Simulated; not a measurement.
**A computed series for Ag: response to strain**

The reference is Ag in the fcc (Cu type) structure (space group Fm-3m, No. 225; a = 4.054 Å; relaxed with 0.1 eV smearing). Axes: x, y, z lie along the cube axes.

Strains are applied to the cell and any free atomic positions relax.

The values are results of plane-wave PAW DFT at the PBEsol level (unnamed code 420 eV), no spin-orbit coupling, not measurements.

Candidates:
(a) uniaxial strain ε_zz = −2.00 %
(b) uniaxial strain ε_zz = +1.00 %
(c) uniaxial strain ε_zz = +3.00 %
(d) uniaxial strain ε_zz = +1.50 %

Notes on the quantities. energy relative to the base: free energy F.

Question: Order them by energy relative to the base, highest first.

Answer: (c) uniaxial strain ε_zz = +3.00 % (+6.4 meV/atom), (a) uniaxial strain ε_zz = −2.00 % (+3.2 meV/atom), (d) uniaxial strain ε_zz = +1.50 % (+1.6 meV/atom), (b) uniaxial strain ε_zz = +1.00 % (+0.7 meV/atom)

Stability against distortions was not tested.
